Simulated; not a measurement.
Worked example: self-consistent single point of the (001) slab of CdSe (cut from a parent of space group no. 216; 8 atoms in the cell) in the unnamed code.

Computed with LDA (PW92), harder PAW files (source: dft) made with PBE (plane waves; the unnamed code).

```
CdSe
1.0
    4.34202     0.00000     0.00000
   -4.34202     4.34202     0.00000
    0.00000     0.00000    20.74600
Cd Se
4 4
Cartesian
  0.04097  -0.01743   9.60693
 -2.19561   2.15694   6.53059
 -0.00810  -0.01188  15.73360
 -2.14968   2.17433  12.71159
  0.02509   2.18307   4.99713
  2.16218   0.02973   8.06627
 -0.02212   2.14025  11.15616
  2.14727   0.02905  14.18151
```

Reference input (self-consistent single point, DFT, LDA (PW92), plane waves, harder PAW files (source: dft) made with PBE): basis.ecutwfc = 580 eV; kpoints.mp_grid.grid = 6 4 1; hamiltonian.xc = lda; hamiltonian.pseudopotentials = {kind: paw, source: dft}; scf.occupations.method = cold; scf.occupations.width = 0.1 eV. This run's input differs from it in these lines:

Unnamed-code input:
```diff
@@ -16,3 +16,3 @@
 basis:
-  ecutwfc: 580.0
+  ecutwfc: 870.0
 kpoints:
```

Output, abridged:

```
SCF iter   1: F=—  HF=-54014.125104 eV  |F-HF|=—  |Δ(HF+E_count)|=         —  Δρ=2.88e-2  dr2=2.45e1  ethr=3.10e-3  ⟨swp⟩=6.4  Hψ=4448  notcnv=0  defer=38
all-band conjugate gradients solve this SCF's bands
preconditioner: auto → Resta (q_TF=auto, 2.310 Å⁻¹)
SCF iter   2: F=—  HF=-54019.744621 eV  |F-HF|=—  |Δ(HF+E_count)|=    5.62e0  S|Δr|=   1.53e-7  Δρ=5.07e-2  dr2=2.91e2  ethr=3.10e-3  ⟨swp⟩=3.1  Hψ=2022  notcnv=0  defer=131  recentre
   [... lines left out ...]
SCF iter  17: F=—  HF=-54010.804121 eV  |F-HF|=—  |Δ(HF+E_count)|=   3.31e-7  S|Δr|=    0.00e0  Δρ=7.12e-6  dr2=6.50e-7  ethr=2.26e-9  ⟨swp⟩=2.0  Hψ=1438  notcnv=0  defer=119
SCF iter  18: F=—  HF=-54010.804121 eV  |F-HF|=—  |Δ(HF+E_count)|=   1.05e-7  S|Δr|=    0.00e0  Δρ=5.13e-6  dr2=1.68e-7  ethr=4.51e-10  ⟨swp⟩=2.0  Hψ=2012  notcnv=0  defer=119
SCF iter  19: F=-54010.804121 eV  HF=-54010.804121 eV  |F-HF|=3.73e-8  |Δ(HF+E_count)|=   3.32e-8  S|Δr|=    0.00e0  Δρ=2.10e-6  dr2=4.42e-8  ethr=6.94e-11  ⟨swp⟩=14.4  Hψ=6139  notcnv=0
SCF 1 converged in 19 iterations: F = -54010.804121 eV  dr2 = 4.42e-8
Stability not checked (fill_not_monotonic)
Free energy (F): -54010.804121 eV
Internal energy: -54010.803618 eV  (E = F + TS)
E sigma→0 (E₀):  -54010.803953 eV
Entropy (-TS):   -0.000502 eV (-0.063 meV/atom)
Fermi energy:    2.182626 eV
--- Forces (eV/Å), atoms counted from 1 ---
  atom   1  Cd    -0.19762216    -0.04093570    -0.27896068
  atom   2  Cd     0.14587096     0.18158708    -0.44748433
  atom   3  Cd    -0.06747939     0.01768725    -0.43232071
  atom   4  Cd    -0.15831246     0.11656628    -0.64784092
   [... lines left out ...]
  atom   8  Se     0.07197962    -0.16856068     0.54248727
--- Stress (GPa, compression-positive) ---
       -2.477484      -0.006148      -0.087905
       -0.006148      -1.702214      -0.122816
       -0.087905      -0.122816      -1.582916
  P = ⅓ Tr σ = -1.9209 GPa (-19.209 kbar)
  The stress holds the Pulay correction. Without it, at fixed plane waves, as pw.x and ABINIT print it: P = -1.9228 GPa
```

The run converged in 19 iterations. Against the reference run the free energy goes down by 1.3 meV/atom and the largest force stays at 0.677 eV/Å.

The starting cell comes from a database of computed structures (which also holds hypothetical and non-ambient phases and stackings), without a prior relaxation at this level. The slab is cut from that crystal, and its faces are unrelaxed. Its atoms were displaced at random. Spin polarisation is off, though cut faces can carry moments; the slab shows no gap. The two faces of this cut differ, and no dipole correction was used.

Cost on one core of a shared machine: roughly 2 min.
